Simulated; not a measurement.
Base system: AlP in the zinc blende structure (space group F-43m, No. 216; a = 5.471 Å).

Now apply this change: every Al is replaced by In, then cell and atoms are relaxed.

Levels (PAW): PBEsol (420 eV, scalar-relativistic without spin-orbit coupling); r2SCAN (500 eV, without spin-orbit coupling); HSE06 (420 eV, scalar-relativistic without spin-orbit coupling).

At the geometry relaxed with PBEsol, these levels gave the following band gaps, in shuffled order: (a) 1.11 eV, (b) 0.57 eV, (c) 1.45 eV.

Q: Match each gap to its level.

A: (a) r2SCAN; (b) PBEsol; (c) HSE06.

Single points use the geometry relaxed with PBEsol. Stability against distortions was not tested.
